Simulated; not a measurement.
OH on the 1x1 (100) surface of rock-salt TiN (cut with top plane N + Ti), one in a 2x2 cell, energies for each (36.1 Å²). Energies are against H2O(g) − ½ H2(g), without zero-point or thermal terms; each row is named by its start.

Computed with PBE (plane waves to 420 eV, PAW).

Model: 34-atom slab, 6.5 Å thick at the start under the adsorbate (thin: gaps and levels are the slab's own), 5x5x1 mesh, Fermi-Dirac 0.1 eV, dipole correction, 16 atoms held, the rest relaxed; each run with such symmetry as its start has (from top N and from the hollow, a mirror plane keeps OH midway between two Ti, so that end point may be a saddle and not a stable site); spin only in the runs from top N and top Ti, no spin-orbit, no U, no dispersion correction.

A negative adsorption energy means that the adsorbate is more stable on the surface than in its reference. Heights count from the host atoms within 0.3 Å of the top one.

```tsv
starting site	E_ads (eV)	height (Å)	nearest host atom (Å)	bonded to	Δ work function (eV)	lateral drift (Å)	moment (μB)
top N	-0.17	1.80	Ti 2.23	2 Ti	0.83	1.6	0.0
top Ti	-0.78	2.05	Ti 1.86	Ti	0.59	0.0	0.0
hollow N-N-Ti-Ti	-0.17	1.80	Ti 2.23	2 Ti	0.84	0.1	–
bridge N-Ti (span 2.1 Å)	-0.79	2.05	Ti 1.86	Ti	0.66	1.1	–
```
